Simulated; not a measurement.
# A computed series for CaTiO3: pressure series

Start from CaTiO3 in the cubic perovskite structure (space group Pm-3m, No. 221; a = 3.882 Å; a model cell).

Cell and atoms are relaxed at each pressure.

Calculations: Kohn–Sham DFT with the PBE functional, run with PAW and 420 eV plane waves, no spin-orbit coupling, earlier PAW set.

```tsv
pressure (GPa)	volume per atom (Å³/atom)
-2	11.841
-1	11.771
0	11.704
3	11.513
7	?
30	10.287
50	9.686
75	9.116
100	8.672
```

Problem. Fit the third-order Birch–Murnaghan form P(V) = (3B₀/2)[(V₀/V)^(7/3) − (V₀/V)^(5/3)]·[1 + (3/4)(B₀′ − 4)((V₀/V)^(2/3) − 1)] (squares taken in P) to the rows shown and predict the withheld row.

Solution. Least squares on the printed values gives V₀ = 11.704 Å³/atom, B₀ = 178 GPa, B₀′ = 4.2; this predicts 11.284 Å³/atom, and the run gives 11.282 Å³/atom, 0.002 lower.

Load acts through the strain it causes; cell and atoms are relaxed under it. Whether these cells are dynamically stable was not tested. Competing high-pressure phases were not computed. The final runs are not spin-polarised. Many cubic perovskites are stable only at high temperature; tilts and polar distortions were not tested.
